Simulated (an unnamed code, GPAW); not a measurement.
A GPAW input for a self-consistent single point of SrAlGe (P1, 3 atoms in the cell) (DFT PBEsol, plane waves, GPAW PAW datasets PBEsol (made by gpaw-setup)):

```python
from ase import Atoms
from ase.units import GPa
from gpaw import GPAW, PW, FermiDirac

atoms = Atoms(['Sr', 'Al', 'Ge'],
              cell=[[4.296520, 0.000000, 0.000000],
                    [-2.148260, 3.720895, 0.000000],
                    [0.000000, 0.000000, 4.779020]],
              positions=[[0.013781, -0.001075, -0.013969],
                         [2.113065, 1.262355, 2.415379],
                         [0.021416, 2.459620, 2.377610]],
              pbc=True)

calc = GPAW(mode=PW(600),
            xc='PBEsol',
            kpts={'size': (6, 6, 5), 'gamma': True},
            occupations=FermiDirac(0.05),
            nbands=-9,
            convergence={'density': 1e-05, 'energy': 1e-05},
            symmetry={'symmorphic': False, 'tolerance': 0.0005},
            maxiter=100)

atoms.calc = calc

energy = atoms.get_potential_energy()
print('Energy (eV):', round(energy, 6))
forces = atoms.get_forces()
print('Forces (eV/Ang):')
print(forces.round(5))
stress = atoms.get_stress()
print('Stress (GPa, Voigt):', (stress / GPa).round(4))
```

Q: Give the unnamed-code input for the same structure, mesh, smearing and functional.

A: One input that does it (others would too):

Unnamed-code input:
```yaml
crystal:
  lattice:
    - [4.296520, 0.000000, 0.000000]
    - [-2.148260, 3.720895, 0.000000]
    - [0.000000, 0.000000, 4.779020]
  atoms:
    - { symbol: Sr, position_ang: [0.013781, -0.001075, -0.013969] }
    - { symbol: Al, position_ang: [2.113065, 1.262355, 2.415379] }
    - { symbol: Ge, position_ang: [0.021416, 2.459620, 2.377610] }
kpoints:
  mp_grid: { grid: [6, 6, 5] }
hamiltonian:
  xc: pbesol
  pseudopotentials: { paw: { folder: ./paw }, kind: paw }
scf:
  occupations: { method: fermi_dirac, width: 0.05 }
output:
  forces: true
  eigenvalues: true
  stress: true
```

Basis, cutoffs, solver keys and any potentials are the target program's own. This input uses DFT, PBEsol, plane waves, PAW files made with PBE.

The starting cell comes from a database of computed structures (which also holds hypothetical and non-ambient phases and stackings), without a prior relaxation at this level. For this run, on top of that: atoms moved at random.
